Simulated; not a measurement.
# HgS: strain along the normal

HgS (zinc blende, F-43m, 25.359 Å³/atom at rest) under an equal strain ε in the (111) plane with the normal axis free, as in a coherent film. PBEsol in a plane-wave DFT program (PAW, default set), 420 eV, 10×10×10 Γ-centred mesh, Fermi-Dirac smearing 0.05 eV; ions are relaxed within the symmetry of each cell.

Here s stands for strain and y for normal strain.

| strain (%) | normal strain (%) |
|---|---|
| -1.25 | 1.21 |
| -0.83 | 0.80 |
| -0.42 | 0.40 |
| 0.00 | 0.00 |
| 0.42 | -0.39 |
| 0.83 | -0.78 |
| 1.25 | -1.16 |
| 2.50 | ? |

Taking a straight line for y over the 7 complete rows: Means: s 0, y 0.011. About the means, the sum of products is -4.6057 and the sum of squares of s is 4.8556; the slope is their ratio. Least squares gives y = 0.011 - 0.9485·s. Residuals (row less fit): 0.013, 0.002, -0.009, -0.011, -0.003, -0.004, 0.015; standard error 0.011 (degrees of freedom: 5). The slope, -0.95 ± 0.01, is the elastic response of the normal axis.

Problem. What does the fit predict for y at s = 2.50, and how far is the calculated value from it?

Solution. y = 0.011 - 0.9485 × 2.50 = -2.360%. The calculation gives -2.23%, 0.130% above the prediction (3.8 % of the range of y in the table with this row filled in). The row lies outside the fitted rows, so this is an extrapolation. From the scatter of the fitted rows alone, a prediction at this place has a standard error of 0.017%, so the miss is 7.6 times that.

One order more, fitted to all 13 runs of the series, follows each within 0.02, so the miss is the next term of a smooth law. This level leaves no gap over 0.05 eV at strain -1.25, -0.83, -0.42, 0.00, 0.42, 0.83, 1.25, 2.50, where the mesh may be coarse. HgS is here metacinnabar; cinnabar is the stable form. Rows are the converged runs of the series near zero and its far end; series whose fitted rows scatter by over a few per cent of the range, as at a crossing or softening among them, aren't shown in this form. Most that stay on the fit to the last digits aren't either.
